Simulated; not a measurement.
Starting structure for the (111)A surface of zinc-blende InAs, from a spin-polarised start, In-terminated, 2x2 with 3 OH on 4 top atoms (bottom of the slab: 3 H on 4 bottom sites).

```xyz
41
Lattice="8.7479 0.0000 0.0000 -4.3739 7.5759 0.0000 0.0000 0.0000 32.0000" Properties=species:S:1:pos:R:3 pbc="T T T"
As     0.0000     0.0000     9.6466
As     4.3739     0.0000     9.6466
As    -2.1870     3.7879     9.6466
As     2.1870     3.7879     9.6466
In     2.1870     1.2626    10.5395
In     6.5609     1.2626    10.5395
In     0.0000     5.0506    10.5395
In     4.3739     5.0506    10.5395
As     2.1870     1.2626    13.2179
As     6.5609     1.2626    13.2179
As     0.0000     5.0506    13.2179
As     4.3739     5.0506    13.2179
In     0.0000     2.5253    14.1108
In     4.3739     2.5253    14.1108
In    -2.1870     6.3132    14.1108
In     2.1870     6.3132    14.1108
As     0.0000     2.5253    16.7892
As     4.3739     2.5253    16.7892
As    -2.1870     6.3132    16.7892
As     2.1870     6.3132    16.7892
In     0.0000     0.0000    17.6821
In     4.3739     0.0000    17.6821
In    -2.1870     3.7879    17.6821
In     2.1870     3.7879    17.6821
As     0.0000     0.0000    20.3605
As     4.3739     0.0000    20.3605
As    -2.1870     3.7879    20.3605
As     2.1870     3.7879    20.3605
In     2.1870     1.2626    21.2534
In     6.5609     1.2626    21.2534
In     0.0000     5.0506    21.2534
In     4.3739     5.0506    21.2534
H      0.0000     0.0000     8.0866
H      4.3739     0.0000     8.0866
H     -2.1870     3.7879     8.0866
O      2.1870     1.2626    23.3334
H      2.9670     1.2626    23.9134
O      6.5609     1.2626    23.3334
H      7.3409     1.2626    23.9134
O      0.0000     5.0506    23.3334
H      0.7800     5.0506    23.9134
```

Computed with PBE (plane waves to 420 eV, PAW).

Slab: 41 atoms, 15.8 Å thick at the start with caps and adatoms; k 3x3x1, smearing 0.025 eV, dipole-corrected; 8 atoms held, the rest relaxed; no symmetry held; spin-polarised from one start with parallel moments (other orders not tried), no spin-orbit, no U. Held atoms (counted from 1): 9, 10, 11, 12, 13, 14, 15, 16.

Task: Which atoms move most when this structure relaxes, how far, and what energy is gained?

Result: the energy falls by 1.26 eV; like top atoms buckled by 0.3 Å. The run ends non-magnetic, with a gap of 0.16 eV on this k-mesh. It is one candidate, not shown to be the stable structure of the face. Moves over a fifth of the largest (Å, atoms counted from 1):

| atom | Δx | Δy | Δz |
|---|---|---|---|
| H41 | -1.28 | 0.86 | -0.24 |
| H39 | -1.06 | 0.52 | -0.11 |
| O38 | -0.84 | 0.03 | -0.15 |
| H37 | 0.67 | -0.22 | -0.45 |
| O36 | 0.50 | -0.45 | -0.02 |
| In32 | -0.01 | 0.01 | -0.48 |
| As4 | 0.00 | 0.00 | -0.41 |

Path of the relaxation:

| step | E − E_final (eV) |
|---|---|
| 1 | 1.261 |
| 7 | 0.036 |
| 13 | 0.026 |
| 19 | 0.020 |
| 26 | 0.016 |
| 32 | 0.009 |
| 38 | 0.003 |
| 44 | 0.000 |
